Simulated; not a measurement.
Step by step: formation energy of AlB2N3 (Cmc2₁) from the elements

We look at the formation energy of AlB2N3 (Cmc2₁) from the elements. Reaction: 2 B (R-3m) + Al (fcc) + 3/2 N2 (gas) → AlB2N3 (Cmc2₁). The sign is products less reactants. The value is per atom of the solid.

AlB2N3 (Cmc2₁), 12 atoms in the cell; this is a structure built by hand that this text hasn't matched to a measured one. Conventional cell: a = 8.3131 Å, b = 4.7745 Å, c = 4.4104 Å, α = β = γ = 90.00°.

Setting: static, neutral cells (PAW) whose structures rest at the PBE level. The program runs with its PAW set soft_1. Other levels take these structures. The lattices are those relaxed with PBE, so at other levels the solids can be strained, which adds to the spread. A dispersion term (D3(BJ), or D4 for r2SCAN) was computed beside these levels and is taken off wherever the name lacks it.

Total energies of the cells in eV, at zero smearing width. They compare only within one column; the weights balance every element.

```json
[
 {"cell": "AlB2N3 (Cmc2₁)", "atoms": "12", "weight": "+3", "r2SCAN": "-4030.86676", "PBE+D3(BJ)": "-4018.42429"},
 {"cell": "B (R-3m)", "atoms": "12", "weight": "−1", "r2SCAN": "-1878.64557", "PBE+D3(BJ)": "-1873.45520"},
 {"cell": "Al (fcc)", "atoms": "1", "weight": "−6", "r2SCAN": "-540.40807", "PBE+D3(BJ)": "-537.84094"},
 {"cell": "N2 (gas)", "atoms": "2", "weight": "−9", "r2SCAN": "-769.62317", "PBE+D3(BJ)": "-768.04477"}
]
```

r2SCAN: 3 × (-4030.86676) − (-1878.64557) − 6 × (-540.40807) − 9 × (-769.62317) = -44.898 eV; dividing by 36 atoms gives -1.25 eV/atom.

PBE+D3(BJ): 3 × (-4018.42429) − (-1873.45520) − 6 × (-537.84094) − 9 × (-768.04477) = -42.369 eV; dividing by 36 atoms gives -1.18 eV/atom.

What follows from the r2SCAN value: A formula unit of AlB2N3 has 6 atoms, so it forms with -1.2472 × 6 = -7.483 eV, or -722.0 kJ/mol at 96.485 kJ/mol per eV.
